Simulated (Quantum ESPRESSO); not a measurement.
**Worked example: self-consistent single point of NaFeF₃ (Cmcm, 10 atoms in the cell) in Quantum ESPRESSO**

Method: PBEsol+U, GBRV 1.5 ultrasoft (PBESOL) pseudopotentials (plane waves; Quantum ESPRESSO 7.5).

The input file:

```fortran
&CONTROL
 calculation = 'scf',
 prefix = 'nafef3',
 outdir = './work',
 pseudo_dir = './',
 tprnfor = .true.,
 tstress = .true.,
/
&SYSTEM
 ibrav = 9,
 A = 3.090988000,
 B = 10.056590000,
 C = 7.347615000,
 nat = 10,
 ntyp = 3,
 ecutwfc = 50,
 ecutrho = 400,
 occupations = 'smearing',
 smearing = 'gauss',
 degauss = 0.0147,
 nspin = 2,
 starting_magnetization(2) = 0.250,
/
&ELECTRONS
 conv_thr = 1.0d-10,
 mixing_beta = 0.2,
/
ATOMIC_SPECIES
Na    22.9898  na_pbesol_v1.5.uspp.F.UPF
Fe    55.8450  fe_pbesol_v1.5.uspp.F.UPF
F     18.9984  f_pbesol_v1.4.uspp.F.UPF
ATOMIC_POSITIONS {bohr}
Na   -2.920560387    4.669332148   -3.471245005
Na   -2.920560387   -4.669332148  -10.413735014
Fe    0.000000000    0.000000000    0.000000000
Fe    0.000000000    0.000000000   -6.942490010
F    -2.920560387   -7.901946713   -3.471245005
F    -2.920560387    7.901946713  -10.413735014
F    -2.920560387    2.428736868  -13.103255644
F    -2.920560387   -2.428736868   -6.160765634
F    -2.920560387   -2.428736868   -0.781724375
F    -2.920560387    2.428736868   -7.724214385
K_POINTS {automatic}
8 8 3  0 0 0
HUBBARD {ortho-atomic}
U Fe-3d 5.3
```

Output (repeated stretches shortened):

```
     G-vector sticks info
     --------------------
     sticks:   dense  smooth     PW     G-vecs:    dense   smooth      PW
     Sum        1767     887    287               104231    36793    6761

     bravais-lattice index     =            9
     lattice parameter (alat)  =       5.8411  a.u.
     unit-cell volume          =     770.6569 (a.u.)^3
     number of atoms/cell      =           10
     number of atomic types    =            3
     number of electrons       =        92.00
     number of Kohn-Sham states=           55
     kinetic-energy cutoff     =      50.0000  Ry
     charge density cutoff     =     400.0000  Ry
     scf convergence threshold =      1.0E-10
     mixing beta               =       0.2000
     number of iterations used =            8  plain     mixing
     Exchange-correlation= SLA  PW   PSX  PSC
                           (   1   4  10   8   0   0   0)
     Hubbard projectors: ortho-atomic
     Hubbard parameters of DFT+U (Dudarev formulation) in eV:
     U(Fe-3d) =  5.3000

     crystal axes: (cart. coord. in units of alat)
               a(1) = (   0.500000   1.626760   0.000000 )
               a(2) = (  -0.500000   1.626760   0.000000 )
               a(3) = (   0.000000   0.000000   2.377109 )

     reciprocal axes: (cart. coord. in units 2 pi/alat)
               b(1) = (  1.000000  0.307359 -0.000000 )
               b(2) = ( -1.000000  0.307359  0.000000 )
               b(3) = (  0.000000 -0.000000  0.420679 )

     ./na_pbesol_v1.5.uspp.F.UPF
     Pseudo is Ultrasoft, Zval =  9.0
     Using radial grid of  819 points,  5 beta functions with:
     Q(r) pseudized with  8 coefficients,  rinner =    1.250   1.250   1.250
                                                       1.250   1.250

     ./fe_pbesol_v1.5.uspp.F.UPF
     Pseudo is Ultrasoft + core correction, Zval = 16.0
     Using radial grid of  861 points,  6 beta functions with:
   [... lines left out ...]
        k(    3) = (  -0.1250000   0.0384199   0.0000000), wk =   0.0208333
   [... 39 lines left out ...]

     Dense  grid:   104231 G-vectors     FFT dimensions: (  64,  64,  90)

     Smooth grid:    36793 G-vectors     FFT dimensions: (  45,  45,  64)

     Initial potential from superposition of free atoms

     starting charge      89.9871, renormalised to      92.0000

     STARTING HUBBARD OCCUPATIONS:

     =================== HUBBARD OCCUPATIONS ===================
     ------------------------ ATOM    3 ------------------------
     Tr[ns(  3)] (up, down, total) =   5.00000  0.00000  5.00000
     Atomic magnetic moment for atom   3 =   5.00000
     SPIN  1
     eigenvalues:
       1.000  1.000  1.000  1.000  1.000
     SPIN  2
     eigenvalues:
       0.000  0.000  0.000  0.000  0.000
     ------------------------ ATOM    4 ------------------------
     Tr[ns(  4)] (up, down, total) =   5.00000  0.00000  5.00000
     Atomic magnetic moment for atom   4 =   5.00000
     SPIN  1
     eigenvalues:
       1.000  1.000  1.000  1.000  1.000
     SPIN  2
     eigenvalues:
       0.000  0.000  0.000  0.000  0.000

     Number of occupied Hubbard levels =   10.0000

     Atomic wfc used for Hubbard projectors are orthogonalized
     Self-consistent Calculation

     iteration #  1     ecut=    50.00 Ry     beta= 0.20
     Davidson diagonalization with overlap
     ethr =  1.00E-02,  avg # of iterations =  2.2

     =================== HUBBARD OCCUPATIONS ===================
     ------------------------ ATOM    3 ------------------------
     Tr[ns(  3)] (up, down, total) =   4.98407  1.18947  6.17354
     Atomic magnetic moment for atom   3 =   3.79460
     SPIN  1
     eigenvalues:
       0.995  0.997  0.997  0.998  0.998
     SPIN  2
     eigenvalues:
       0.087  0.092  0.271  0.275  0.464
     ------------------------ ATOM    4 ------------------------
     Tr[ns(  4)] (up, down, total) =   4.98407  1.18947  6.17354
     Atomic magnetic moment for atom   4 =   3.79460
     SPIN  1
     eigenvalues:
       0.995  0.997  0.997  0.998  0.998
     SPIN  2
     eigenvalues:
       0.087  0.092  0.271  0.275  0.464

     Number of occupied Hubbard levels =   12.3471

     Threshold (ethr) on eigenvalues was too large:
     Diagonalizing with lowered threshold

   [... lines left out ...]
     ethr =  6.96E-13,  avg # of iterations =  2.5

     total energy              =    -982.34528571 Ry
     estimated scf accuracy    <          1.8E-10 Ry

     total magnetization       =     8.00 Bohr mag/cell
     absolute magnetization    =     8.03 Bohr mag/cell

     iteration # 36     ecut=    50.00 Ry     beta= 0.20
     Davidson diagonalization with overlap
     ethr =  1.96E-13,  avg # of iterations =  3.2

     Magnetic moment per site  (integrated on atomic sphere of radius R)
     atom   1 (R=0.299)  charge=  7.8994  magn=  0.0008
     atom   2 (R=0.299)  charge=  7.8994  magn=  0.0008
     atom   3 (R=0.270)  charge= 13.2574  magn=  3.4577
     atom   4 (R=0.270)  charge= 13.2574  magn=  3.4577
     atom   5 (R=0.270)  charge=  6.5856  magn=  0.0605
     atom   6 (R=0.270)  charge=  6.5856  magn=  0.0605
     atom   7 (R=0.270)  charge=  6.5627  magn=  0.0538
     atom   8 (R=0.270)  charge=  6.5627  magn=  0.0538
     atom   9 (R=0.270)  charge=  6.5627  magn=  0.0538
     atom  10 (R=0.270)  charge=  6.5627  magn=  0.0538
     End of self-consistent calculation

     =================== HUBBARD OCCUPATIONS ===================
     ------------------------ ATOM    3 ------------------------
     Tr[ns(  3)] (up, down, total) =   4.96851  1.15700  6.12552
     Atomic magnetic moment for atom   3 =   3.81151
     SPIN  1
     eigenvalues:
       0.988  0.994  0.994  0.996  0.996
     SPIN  2
     eigenvalues:
       0.020  0.022  0.068  0.076  0.971
     ------------------------ ATOM    4 ------------------------
     Tr[ns(  4)] (up, down, total) =   4.96851  1.15700  6.12552
     Atomic magnetic moment for atom   4 =   3.81151
     SPIN  1
     eigenvalues:
       0.988  0.994  0.994  0.996  0.996
     SPIN  2
     eigenvalues:
       0.020  0.022  0.068  0.076  0.971

     Number of occupied Hubbard levels =   12.2510

 ------ SPIN UP ------------

          k = 0.0000 0.0000 0.0000 (  4613 PWs)   bands (ev):

   -81.7333 -81.7331 -48.8766 -48.8737 -47.8712 -47.8710 -46.9976 -46.9958
   -43.6141 -43.6134 -17.2187 -16.9893 -16.8006 -16.6667 -16.3741 -16.2398
   -15.6831 -15.6628 -15.6605 -15.5594 -15.5583 -15.4868  -1.3925  -0.8038
    -0.3917  -0.3471  -0.2796  -0.1380   0.4422   0.8419   1.2092   1.3238
     1.3726   1.4405   1.5738   1.7629   2.1543   2.5707   2.6505   2.6938
     2.7672   2.7805   2.9682   3.1494   3.2114   3.6670   4.3264   4.7120
     4.9481   4.9754   9.1550  12.5567  12.8854  14.5418  16.0946

          k = 0.0000 0.0000 0.1402 (  4627 PWs)   bands (ev):

   -81.7333 -81.7332 -48.8758 -48.8744 -47.8711 -47.8710 -46.9971 -46.9962
   -43.6139 -43.6135 -17.1668 -17.0542 -16.7666 -16.7015 -16.3376 -16.2709
   -15.6622 -15.6611 -15.6509 -15.5890 -15.5367 -15.5013  -1.1387  -0.7737
    -0.4546  -0.3299  -0.2962  -0.2487   0.0684   0.5566   0.9533   1.2570
     1.7161   1.9031   1.9417   1.9812   2.1144   2.3573   2.5391   2.7028
     2.7869   2.8008   2.8035   3.0841   3.4087   3.6044   4.3364   4.5234
     4.9550   4.9687   9.7198  11.0901  14.0434  15.2472  15.3401

   [... 40 blocks of this kind left out ...]

 ------ SPIN DOWN ----------

          k = 0.0000 0.0000 0.0000 (  4613 PWs)   bands (ev):

   [... lines left out ...]
     the Fermi energy is     7.9779 ev
!    total energy              =    -982.34528579 Ry
   [... lines left out ...]

     total magnetization       =     8.00 Bohr mag/cell
     absolute magnetization    =     8.03 Bohr mag/cell

     convergence has been achieved in  36 iterations

     Forces acting on atoms (cartesian axes, Ry/au):

     atom    1 type  1   force =     0.00000000    0.00852611    0.00000000
     atom    2 type  1   force =     0.00000000   -0.00852611    0.00000000
     atom    3 type  2   force =     0.00000000    0.00000000    0.00000000
     atom    4 type  2   force =     0.00000000    0.00000000    0.00000000
     atom    5 type  3   force =     0.00000000    0.00347703    0.00000000
     atom    6 type  3   force =     0.00000000   -0.00347703    0.00000000
     atom    7 type  3   force =     0.00000000    0.02068150    0.00745219
     atom    8 type  3   force =     0.00000000   -0.02068150    0.00745219
     atom    9 type  3   force =     0.00000000   -0.02068150   -0.00745219
     atom   10 type  3   force =     0.00000000    0.02068150   -0.00745219

     Total force =     0.045854     Total SCF correction =     0.000010

          total   stress  (Ry/bohr**3)                   (kbar)     P=       55.79
   0.00046434   0.00000000   0.00000000           68.31        0.00        0.00
   0.00000000   0.00039287   0.00000000            0.00       57.79        0.00
   0.00000000   0.00000000   0.00028059            0.00        0.00       41.28

   JOB DONE.
```

The run converged in 36 iterations.

The starting cell comes from a database of published, mostly measured structures (it also holds non-ambient and calculated ones), without a prior relaxation at this level. Its lattice was rescaled by a random factor within 2.5 % of one. The magnetic order is ferromagnetic, as set by the typed start (both Fe moments parallel). Antiferromagnetic order, which is common in such Fe(II) fluorides, was not tried and may lie lower in energy. With U or open f shells several self-consistent states can exist. With a pressure of about 6 GPa the cell is away from its equilibrium volume at this level.

Cost on one core of a shared machine: roughly 40 min.
